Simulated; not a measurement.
KMgH3 (Pm-3m, No. 221, 5 atoms in the cell; start mp-23737): band gap by level of theory

No measured value is used here.

```tsv
level (code)	value (eV)	cell (Å³/atom)
PBEsol	2.36	12.57
G0W0@PBEsol	4.70 (indirect)	12.58
G0W0@PBEsol+SOC	4.70	12.58
```

Computed values are for a static lattice.  PBEsol: the gap is read on the k mesh or supercell of the run alone and can be too large. PBEsol: the relaxation could not lower the start's symmetry, so the cell can be a saddle point above a distorted one. G0W0@PBEsol+SOC: spin–orbit coupling enters as the shift of the gap found with a semilocal functional. Values are at the PBEsol cell; PBEsol at the level's own relaxed cell. The program's density-functional and Hartree–Fock values are scalar-relativistic unless marked +SOC, with PAW data made under PBE.

A start named mp-… is a Materials Project structure, which need not be a measured phase.

The program is a code for electronic structure.
